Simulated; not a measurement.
**A computed series for ZnSe: response to strain**

The reference is ZnSe in the zinc blende structure (space group F-43m, No. 216; a = 5.7330 Å). Axes: x, y, z lie along the cube axes.

Strains are applied to the cell and any free atomic positions relax; under biaxial strain the out-of-plane vector relaxes too.

The values are results of DFT with PBE, PAW potentials and a 420 eV plane-wave cutoff, scalar-relativistic without spin-orbit coupling, not measurements.

```csv
"biaxial strain, plane normal [001], relaxed out of plane (%)",band gap (eV)
0,1.15
0.5,1.11
1,1.07
1.5,1.03
2,0.99
2.5,?
3,0.91
```

Q: Fit E_g = E₀ + Dε (ε in %) to the rows shown and predict the withheld row.

A: Least squares on the printed values gives E₀ = 1.15 eV, D = -80.0 meV per % of strain (largest residual 0.00 eV); this predicts 0.95 eV, and the run gives 0.95 eV, in agreement.

Whether these cells are dynamically stable was not tested.
